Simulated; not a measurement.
```yaml
crystal:
  lattice:
    - [3.15398, 0.00000, 0.00000]
    - [-1.57699, 2.73143, 0.00000]
    - [0.00000, 0.00000, 24.47000]
  atoms:
    - { symbol: S, position: [0.66667, 0.33333, 0.36802] }
    - { symbol: Mo, position: [0.33333, 0.66667, 0.43207] }
    - { symbol: S, position: [0.66667, 0.33333, 0.49609] }
    - { symbol: Zn, position: [0.33333, 0.66667, 0.63019] }
    - { symbol: O, position: [0.66667, 0.33333, 0.63268] }
```

Methods: PBE+D3(BJ) (plane waves to 420 eV, PAW); PBE+D3(BJ) with spin-orbit coupling (plane waves to 420 eV, PAW); HSE06 (plane waves to 420 eV, PAW). Geometries and values that name no level are of the first. Values not marked SOC have no spin–orbit coupling; the runs are not spin-polarised; PBE gaps are too small against experiment. Its k-point mesh 12×12×1, Fermi–Dirac width 0.01 eV. HSE06 ran on meshes of its own (9×9×1); its edges and gaps are taken over the mesh and over extra points off it, mostly where PBE has its edges. A dipole correction is on.

Task: Name the layers and their stacking, and give its binding, gap and band alignment.

Result: ZnO-ML (1×1) on MoS2 (1×1), started at parallel, no shift (MoS2 trigonal-prismatic (1H); facing O atop S, held by symmetry; ZnO-ML a predicted or substrate-bound sheet, here free; layers strained to one cell).
| Quantity | Result |
|---|---|
| step of the vacuum level across the stack (top less bottom) | +0.12 eV |
| in-plane strain of ZnO-ML against the same sheet relaxed alone | -3.6 % |
| interaction energy of the frozen layers | -21.3 meV/Å² |
| interaction energy without the D3 term at this geometry | +3.7 meV/Å² |
| PBE gap over the mesh and listed points off it | 0.66 eV, indirect (lowest direct gap 1.70 eV) |
| valence and conduction edges under the vacuum level of the lower face | 4.81 and 4.15 eV |
| HSE06 gap at the same geometry | 1.58 eV |
| PBE+SOC gap at the same geometry | 0.61 eV |
| valence and conduction offsets, upper less lower, from the shift of the potential inside the sheets | +1.11 and +0.95 eV |
| pair of offsets from the separate layers' vacuum levels | +1.40 and +1.24 eV |
| alignment | type II (staggered) |
